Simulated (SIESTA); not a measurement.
# Several settings converged on Y (P-3m1, 2 atoms in the cell)

```
Y
1.0
    1.81953    -3.15151     0.00000
    1.81953     3.15151     0.00000
    0.00000     0.00000     5.71281
Y
2
Direct
  0.33333   0.66667   0.25875
  0.66667   0.33333   0.75000
```

Base method: GGA PBE, numerical atomic orbitals DZP, PseudoDojo PBE standard norm-conserving potentials (rewritten from UPF to PSML) (SIESTA).

Base settings: XC.functional = GGA; XC.authors = PBE; potentials = PseudoDojo PBE standard; PAO.BasisSize = DZP; PAO.EnergyShift = 0.01 Ry; MeshCutoff = 300 Ry; kgrid.MonkhorstPack = 10 10 6; OccupationFunction = MP; OccupationMPOrder = 0; ElectronicTemperature = 0.1 eV.

Core times come from one kind of shared machine, to one figure; runs under 30 s give none. In the first ladder the times below the last step are mostly noise of the shared machine (4 4 3 shows the same time as 10 10 6), so they don't tell what a coarser mesh saves.

**The k-point mesh**

The second cell is the first with its lattice scaled by 0.98.

Only quantities that move along the ladder and can be compared are tabulated.

```tsv
kgrid.MonkhorstPack	free energy less the last step's (meV/atom)	energy of the compressed cell less the first (meV/atom)	pressure (GPa)	largest difference of a force vector from the last step's (eV/Å)	core time / last (rough)
2 2 1	-621.09	-105.74	-9.53	0.040	–
3 3 2	48.92	-10.35	-1.98	0.031	–
4 4 3	27.83	-0.22	-1.00	0.024	0.4
6 6 3	-7.73	-2.75	-1.42	0.010	0.3
7 7 4	-4.25	4.38	-0.94	0.006	–
10 10 6	-1.44	2.16	-1.09	0.005	0.4
17 17 9	0.00	2.75	-1.03	0.000	1
```

Coarsest kgrid.MonkhorstPack that holds the energy of the compressed cell less the first within 2 meV/atom of the last step, with all finer ones: 7 7 4; the step before is off by 5.5 meV/atom.

Coarsest kgrid.MonkhorstPack that holds the free energy within 5 meV/atom of the last step, with all finer ones: 7 7 4; the step before is off by 7.7 meV/atom.

**The k-point mesh at a smearing width of 0.05 eV**

In this ladder: ElectronicTemperature = 0.05 eV.

Only quantities that move along the ladder and can be compared are tabulated.

| kgrid.MonkhorstPack | free energy less the last step's (meV/atom) | pressure (GPa) | largest difference of a force vector from the last step's (eV/Å) | core time / last (rough) |
|---|---|---|---|---|
| 4 4 2 | 30.23 | -0.18 | 0.075 | – |
| 7 7 4 | -4.67 | -0.91 | 0.014 | 0.1 |
| 9 9 5 | 0.49 | -1.07 | 0.007 | 0.2 |
| 14 14 8 | -1.18 | -1.07 | 0.003 | 0.2 |
| 17 17 9 | 0.36 | -1.02 | 0.001 | 0.4 |
| 25 25 14 | 0.00 | -1.05 | 0.000 | 1 |

Coarsest kgrid.MonkhorstPack that holds the free energy within 2 meV/atom of the last step, with all finer ones: 9 9 5, at about 0.2 of the last step's time; the step before is off by 4.7 meV/atom.

Coarsest kgrid.MonkhorstPack that holds the forces within 0.02 eV/Å of the last step, with all finer ones: 7 7 4, at about 0.1 of the last step's time; the step before is off by 0.075 eV/Å.

Coarsest kgrid.MonkhorstPack that holds the pressure within 0.1 GPa of the last step, with all finer ones: 9 9 5, at about 0.2 of the last step's time; the step before is off by 0.14 GPa.

**The SCF threshold**

In this ladder: SCF.DM.Tolerance = default; SCF.DM.Converge = false; SCF.H.Converge = false; SCF.FreeE.Converge = true.

The mesh stays at the base's, so the ladder's end is converged at best in this setting alone.

Only quantities that move along the ladder and can be compared are tabulated.

| SCF.FreeE.Tolerance | free energy less the last step's (meV/atom) | pressure (GPa) | largest difference of a force vector from the last step's (eV/Å) |
|---|---|---|---|
| 1.0E-01 eV | 105.61 | 1.19 | 0.032 |
| 1.0E-03 eV | 0.03 | -1.10 | 0.002 |
| 1.0E-05 eV | 0.00 | -1.09 | 0.000 |
| 1.0E-07 eV | 0.00 | -1.09 | 0.000 |

Coarsest SCF.FreeE.Tolerance that holds the forces within 0.01 eV/Å of the last step, with all finer ones: 1.0E-03 eV; the step before is off by 0.032 eV/Å.

Coarsest SCF.FreeE.Tolerance that holds the pressure within 1 GPa of the last step, with all finer ones: 1.0E-03 eV; the step before is off by 2.3 GPa.

Coarsest SCF.FreeE.Tolerance that holds the free energy within 0.5 meV/atom of the last step, with all finer ones: 1.0E-03 eV; the step before is off by 110 meV/atom.

On the base run: the starting cell has typed, rounded lattice constants, without a prior relaxation at this level. Its lattice was rescaled by up to half a per cent. One atom was moved a little off its site on purpose. Values carry the incompleteness of an atom-centred basis.

Left out of this page: 1 run of the series failed or unconverged.
